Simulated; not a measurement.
A structure of (CdSe)7/(HgS)7 zinc blende (110) superlattice on CdSe (CdSe and HgS held in this type, which need not be the stable form) off equilibrium:

```yaml
crystal:
  lattice:
    - [4.38166, 0.00000, 0.00000]
    - [0.00000, 6.19481, 0.00000]
    - [0.00000, 0.00000, 29.83199]
  atoms:
    - { symbol: Cd, position: [0.00000, 0.00000, 0.00000] }
    - { symbol: Se, position: [0.50000, 0.25000, 0.00000] }
    - { symbol: Cd, position: [0.50000, 0.50000, 0.07344] }
    - { symbol: Se, position: [0.00000, 0.75000, 0.07344] }
    - { symbol: Cd, position: [0.00000, 0.00000, 0.14688] }
    - { symbol: Se, position: [0.50000, 0.25000, 0.14688] }
    - { symbol: Cd, position: [0.50000, 0.50000, 0.22032] }
    - { symbol: Se, position: [0.00000, 0.75000, 0.22032] }
    - { symbol: Cd, position: [0.00000, 0.00000, 0.29376] }
    - { symbol: Se, position: [0.50000, 0.25000, 0.29376] }
    - { symbol: Cd, position: [0.50000, 0.50000, 0.36719] }
    - { symbol: Se, position: [0.00000, 0.75000, 0.36719] }
    - { symbol: Cd, position: [0.00000, 0.00000, 0.44063] }
    - { symbol: Se, position: [0.50000, 0.25000, 0.44063] }
    - { symbol: Hg, position: [0.50000, 0.50000, 0.51206] }
    - { symbol: S, position: [0.00000, 0.75000, 0.51206] }
    - { symbol: Hg, position: [0.00000, 0.00000, 0.58148] }
    - { symbol: S, position: [0.50000, 0.25000, 0.58148] }
    - { symbol: Hg, position: [0.50000, 0.50000, 0.65090] }
    - { symbol: S, position: [0.00000, 0.75000, 0.65090] }
    - { symbol: Hg, position: [0.00000, 0.00000, 0.72032] }
    - { symbol: S, position: [0.50000, 0.25000, 0.72032] }
    - { symbol: Hg, position: [0.50000, 0.50000, 0.78974] }
    - { symbol: S, position: [0.00000, 0.75000, 0.78974] }
    - { symbol: Hg, position: [0.00000, 0.00000, 0.85915] }
    - { symbol: S, position: [0.50000, 0.25000, 0.85915] }
    - { symbol: Hg, position: [0.50000, 0.50000, 0.92857] }
    - { symbol: S, position: [0.00000, 0.75000, 0.92857] }
```

Calculation: PBE (plane waves to 420 eV, PAW). Spin–orbit coupling is left out. Its k-point mesh 7×5×1, Fermi–Dirac width 0.01 eV.

Question: What forces act on the atoms (eV/Å, in the order given), and what is the pressure?

Answer: 
| atom | Fx | Fy | Fz |
|---|---|---|---|
| Cd1 | 0.000 | -0.201 | -0.252 |
| Se2 | 0.000 | -0.148 | 0.279 |
| Cd3 | 0.000 | 0.002 | 0.007 |
| Se4 | 0.000 | 0.004 | -0.002 |
| Cd5 | 0.000 | -0.002 | 0.000 |
| Se6 | 0.000 | -0.002 | 0.003 |
| Cd7 | 0.000 | 0.001 | 0.000 |
| Se8 | 0.000 | 0.000 | 0.000 |
| Cd9 | 0.000 | -0.002 | 0.000 |
| Se10 | 0.000 | -0.002 | -0.003 |
| Cd11 | 0.000 | 0.002 | -0.007 |
| Se12 | 0.000 | 0.004 | 0.002 |
| Cd13 | 0.000 | -0.201 | 0.252 |
| Se14 | 0.000 | -0.148 | -0.279 |
| Hg15 | 0.000 | 0.353 | 0.246 |
| S16 | 0.000 | -0.014 | -0.234 |
| Hg17 | 0.000 | 0.130 | -0.020 |
| S18 | 0.000 | -0.130 | 0.012 |
| Hg19 | 0.000 | 0.137 | -0.003 |
| S20 | 0.000 | -0.130 | -0.003 |
| Hg21 | 0.000 | 0.135 | 0.000 |
| S22 | 0.000 | -0.135 | 0.000 |
| Hg23 | 0.000 | 0.137 | 0.003 |
| S24 | 0.000 | -0.130 | 0.003 |
| Hg25 | 0.000 | 0.130 | 0.020 |
| S26 | 0.000 | -0.130 | -0.012 |
| Hg27 | 0.000 | 0.353 | -0.246 |
| S28 | 0.000 | -0.014 | 0.234 |

Pressure: -0.87 GPa.
